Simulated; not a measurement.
Band offsets of BaTiO3 less SrTiO3 at a (001) junction, both in the cubic perovskite type (BaTiO3 held in this type, which need not be the stable form; untilted and non-polar, as the cell's symmetry holds it, where a distortion can lie lower) on the lattice of SrTiO3, left-cation interfaces, from a 4/4 superlattice relaxed at PBE. Every level ran on that geometry; hybrids on coarser meshes.

Values marked by level come from PBE (plane waves to 420 eV, PAW); HSE06 (plane waves to 420 eV, PAW). Geometries and values that name no level are of the first. Scalar-relativistic, without spin–orbit coupling; the runs are not spin-polarised; PBE gaps are too small against experiment. Its k-point mesh 6×6×1, Fermi–Dirac width 0.01 eV. HSE06 ran on meshes of its own (5×5×5, 4×4×1); its edges and gaps are taken over the mesh and over extra points off it, mostly where PBE has its edges.

```json
[
 {"level": "PBE", "valence offset (eV)": "0.00", "conduction offset (eV)": "-0.08", "alignment": "–"},
 {"level": "HSE06 edges, PBE line-up", "valence offset (eV)": "?", "conduction offset (eV)": "?", "alignment": "–"},
 {"level": "HSE06", "valence offset (eV)": "?", "conduction offset (eV)": "?", "alignment": "–"}
]
```

Q: Complete the blanks.

A: 
- HSE06 edges, PBE line-up, valence offset (eV): -0.01
- HSE06 edges, PBE line-up, conduction offset (eV): -0.12
- HSE06, valence offset (eV): -0.02
- HSE06, conduction offset (eV): -0.13

Against the last row, PBE's valence offset differs by +0.02 eV and its conduction offset by +0.05 eV (PBE less that row).
